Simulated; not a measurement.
The reference is ZnCu2SnS4 (space group I-4, No. 82; a = 5.374 Å, c = 10.754 Å).

Perturbation: cell and atoms relaxed at a pressure of 3 GPa.

Levels (PAW): PBEsol (420 eV, no SOC); r2SCAN (500 eV, no spin-orbit coupling).

The geometry is relaxed with PBEsol.

| Item | Value |
|---|---|
| PBEsol width of the top valence band | 1.06 eV |
| PBEsol lowest conduction level above the VBM at special points | Γ 0.21 eV; X 0.56 eV; R 0.82 eV; G 0.82 eV |
| PBEsol gap character | direct at Γ |

With r2SCAN at the same geometry, the width of the top valence band drops by 0.03 eV, from 1.06 eV to 1.03 eV; the lowest conduction level above the VBM at special points changes from Γ 0.21 eV; X 0.56 eV; R 0.82 eV; G 0.82 eV to Γ 0.56 eV; X 0.84 eV; R 1.09 eV; G 1.09 eV; the gap character remains direct at Γ.

Single points use the geometry relaxed with PBEsol. Their cutoffs differ, which shifts pressures a little. Load acts through the strain it causes; cell and atoms are relaxed under it. Stability against distortions was not tested. All final runs are without spin polarisation. Both functionals are semilocal and strongly underestimate the gap of ZnCu2SnS4 (kesterite), whose measured gap is well above both values.
